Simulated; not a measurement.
A 54-atom cell of Zn on the W site in bcc W, charge 0, off equilibrium (a step of a relaxation). All values below come from PBE, PAW (plane waves to 420 eV). 4×4×4 shifted k-points, no spin polarisation. The relaxation began from host sites. No random moves were made, so the site's symmetry is held.

```
54
Lattice="9.553 0.000 0.000 0.000 9.553 0.000 0.000 0.000 9.553" Properties=species:S:1:pos:R:3 pbc="T T T"
Zn     0.000     0.000     0.000
W      1.592     1.592     1.592
W      0.000     0.000     3.184
W      1.592     1.592     4.776
W      0.000     0.000     6.369
W      1.592     1.592     7.961
W      0.000     3.184     0.000
W      1.592     4.776     1.592
W      0.000     3.184     3.184
W      1.592     4.776     4.776
W      0.000     3.184     6.369
W      1.592     4.776     7.961
W      0.000     6.369     0.000
W      1.592     7.961     1.592
W      0.000     6.369     3.184
W      1.592     7.961     4.776
W      0.000     6.369     6.369
W      1.592     7.961     7.961
W      3.184     0.000     0.000
W      4.776     1.592     1.592
W      3.184     0.000     3.184
W      4.776     1.592     4.776
W      3.184     0.000     6.369
W      4.776     1.592     7.961
W      3.184     3.184     0.000
W      4.776     4.776     1.592
W      3.184     3.184     3.184
W      4.776     4.776     4.776
W      3.184     3.184     6.369
W      4.776     4.776     7.961
W      3.184     6.369     0.000
W      4.776     7.961     1.592
W      3.184     6.369     3.184
W      4.776     7.961     4.776
W      3.184     6.369     6.369
W      4.776     7.961     7.961
W      6.369     0.000     0.000
W      7.961     1.592     1.592
W      6.369     0.000     3.184
W      7.961     1.592     4.776
W      6.369     0.000     6.369
W      7.961     1.592     7.961
W      6.369     3.184     0.000
W      7.961     4.776     1.592
W      6.369     3.184     3.184
W      7.961     4.776     4.776
W      6.369     3.184     6.369
W      7.961     4.776     7.961
W      6.369     6.369     0.000
W      7.961     7.961     1.592
W      6.369     6.369     3.184
W      7.961     7.961     4.776
W      6.369     6.369     6.369
W      7.961     7.961     7.961
```

Which atoms (counted from 1) feel the largest forces, and how much energy is released by the end of this relaxation?


| atom | Fx | Fy | Fz | size (eV/Å) |
|---|---|---|---|---|
| W3 | 0.00 | 0.00 | -0.53 | 0.53 |
| W5 | 0.00 | 0.00 | 0.53 | 0.53 |
| W7 | 0.00 | -0.53 | 0.00 | 0.53 |
| W13 | 0.00 | 0.53 | 0.00 | 0.53 |
| W19 | -0.53 | 0.00 | 0.00 | 0.53 |
| W37 | 0.53 | 0.00 | 0.00 | 0.53 |
Relaxation lowers the energy by 0.085 eV.
